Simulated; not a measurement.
```
CELL_PARAMETERS angstrom
      0.00000     6.04947     5.97884
      5.83530     0.00000     5.97884
      5.83530     6.04947     0.00000
ATOMIC_POSITIONS crystal
  Cd 0.00475 0.99525 0.99525
  In 0.99084 0.00916 0.50916
  Cd 0.99525 0.50475 0.00475
  In 0.00916 0.49084 0.49084
  In 0.50916 0.99084 0.99084
  Cd 0.49525 0.00475 0.50475
  In 0.49084 0.50916 0.00916
  Cd 0.50475 0.49525 0.49525
  S  0.13042 0.11958 0.13042
  P  0.12690 0.12310 0.62690
  P  0.12310 0.62690 0.12310
  S  0.11958 0.63042 0.61958
  S  0.61958 0.13042 0.11958
  P  0.62310 0.12690 0.62310
  P  0.62690 0.62310 0.12690
  S  0.63042 0.61958 0.63042
```

The mixing enthalpy is taken against the end members in the zinc blende type (which need not be the stable form of CdS), relaxed in the same cell and mesh.

Levels used, each named beside its values: PBE (plane waves to 420 eV, PAW); HSE06 (plane waves to 420 eV, PAW). Geometries and values that name no level are of the first. Spin–orbit coupling is left out; PBE gaps are too small against experiment. Its k-point mesh 4×4×4, Fermi–Dirac width 0.01 eV. HSE06 ran on meshes of its own (3×3×3); its edges and gaps are taken over the mesh and over extra points off it, mostly where PBE has its edges.

Problem. Give the composition and order of this alloy cell, and its volume, bond lengths, mixing enthalpy and gap.

Solution. A 16-atom cell of (In,Cd)(P,S) started in the zinc blende structure, site fractions In 0.500, Cd 0.500, P 0.500, S 0.500, short-range order -0.33 among the nearest mixed sites of the first mixed sublattice (0 is random, a negative value favours unlike neighbours), space group P222_1 at the end, an ordered arrangement that its symmetry holds.
The volume per atom comes out as 26.38 Å³ and the Cd–S bonds (within 1.22 times the sum of covalent radii) is 2.649 Å on average, from 2.649 to 2.649 (8). The Cd–P bonds (within 1.22 times the sum of covalent radii) comes out as 2.534 Å on average, from 2.534 to 2.534 (8), the In–S bonds (within 1.22 times the sum of covalent radii) is 2.604 Å on average, from 2.604 to 2.604 (8) and the In–P bonds (within 1.22 times the sum of covalent radii) is 2.534 Å on average, from 2.534 to 2.534 (8). The mixing enthalpy per site of the first mixed sublattice comes out as 99 meV. The departure of the mean lattice parameter from Vegard's line comes out as +0.2 %. The PBE gap over the mesh and listed points off it is 0.43 eV. The HSE06 gap (3×3×3 mesh) comes out as 1.24 eV, the gap bowing from this cell (PBE) is 1.3 eV and the gap bowing from this cell (HSE06) comes out as 1.5 eV.
